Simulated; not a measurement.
Response to strain in TaC

Start from TaC in the rock salt structure (space group Fm-3m, No. 225; a = 4.476 Å; relaxed with 0.1 eV smearing). Axes: x, y, z lie along the cube axes.

Strains are applied to the cell and any free atomic positions relax; under biaxial strain the out-of-plane vector relaxes too; under stress the whole cell relaxes.

Level of theory: PBE (PAW; 420 eV plane waves; no spin-orbit coupling), earlier PAW set.

Candidates:
(a) biaxial strain +4.61 %, plane normal [111], relaxed out of plane
(b) uniaxial stress, 5 GPa tension along z
(c) isotropic strain +1.74 %

Notes on the quantities. energy relative to the base: free energy F.

Problem. Order them by energy relative to the base, highest first.

Solution. (a) biaxial strain +4.61 %, plane normal [111], relaxed out of plane (+84 meV/atom), (c) isotropic strain +1.74 % (+29 meV/atom), (b) uniaxial stress, 5 GPa tension along z (+1.3 meV/atom)

Beyond what the load breaks, stability against distortions was not tested. The final runs are not spin-polarised. An odd electron count without spin: TaC.
